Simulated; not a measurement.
# N interstitial (metastable zinc-blende AlN host)

Computed with PBE, PAW (plane waves to 420 eV). The supercell holds 64 host sites (2×2×2 repeats of the unit cell), with a 2×2×2 shifted k-point sampling for the final energies. Site at the start: void with 4N nearest. Energies of charged states are corrected for periodic images (point charge plus alignment at distant sites). Dielectric constants: PBE linear response of the host. Host gap at this level: 3.31 eV. These values are not converged in cell size to better than tenths of an eV. The semilocal functional narrows the gap, so deep levels can fall outside it. Spin–orbit coupling is left out. Each state is the lowest found from its start.

Formation energies E_f are given with the Fermi level at the valence-band maximum. Chemical conditions: Al-rich (Δμ(N) = -2.69 eV; only phases computed here count, gases as isolated molecules at 0 K); N-rich (Δμ(N) = 0.00 eV; only phases computed here count, gases as isolated molecules at 0 K). Reference phases: N: N2 molecule in a box.

The name describes the start; the neighbours show where the added atom ended.

```tsv
charge	moment (μB)	largest move off a lattice site (Å)	neighbours of the added atom at the end (Å)	image correction with alignment (eV)	E_f, Al-rich (eV)	E_f, N-rich (eV)	above the lowest spin state (eV)
+2	1.0	0.61	N 1.22, Al 1.97, Al 1.97	1.23	5.85	3.15	0.00
+1	2.0	0.64	N 1.29, Al 1.89, Al 1.89, Al 2.64, Al 2.64	0.38	6.03	3.34	0.00
+1	not spin-polarised	0.87	N 1.29, Al 1.97, Al 1.98, Al 1.98	0.38	6.55	3.85	0.52
0	1.0	0.84	N 1.37, Al 1.88, Al 1.88, Al 1.97, N 2.72, N 2.72, N 2.79	0.00	7.59	4.90	0.00
−1	not spin-polarised	0.77	N 1.50, Al 1.76, Al 1.92, Al 1.92, N 2.53, N 2.75, N 2.75	0.08	9.76	7.06	0.00
−2*	1.0	0.77	N 1.50, Al 1.77, Al 1.93, Al 1.93, N 2.53, N 2.76, N 2.76	–	–	–	0.00
```

* At this level the carrier isn't localised at the defect: at charge −2 electrons occupy the conduction band. Such a state is shallow or no state of the defect, and this cell gives it no level.

No other site or start that was run ended lower by more than 0.1 eV.

Transition levels above the valence-band maximum: ε(+2/+1) = 0.18 eV; ε(+1/0) = 1.56 eV; ε(0/−1) = 2.17 eV. On the lower envelope of the bound states, inside the gap: (+2/+1) at 0.18 eV; (+1/0) at 1.56 eV; (0/−1) at 2.17 eV.

Flagged in the runs: a doubtful potential alignment, a strain field that reaches the edge of the cell.
